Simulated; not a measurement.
```xyz
2
Lattice="0.0000 3.0932 3.0313 3.0932 0.0000 3.0313 3.0932 3.0932 0.0000" Properties=species:S:1:pos:R:3 pbc="T T T"
In     0.0000     0.0000     0.0000
As     1.5466     1.5466     1.5157
```

No spin polarisation.

Computed with PBE, no spin-orbit coupling. k-mesh 9×9×9 (Γ-centred); smearing 0.05 eV (Fermi–Dirac).

Question: Predict the space group.

Answer: I-4m2 (No. 119).

Question: Predict the pressure (mean of the normal stresses, compression positive).

Answer: 1.0 GPa.

The cells carry an imposed strain or load. Stability against distortions was not tested. The cell was made from InAs in the zinc blende structure (space group F-43m, No. 216) by this change: uniaxial strain ε_zz = −2.00 %.
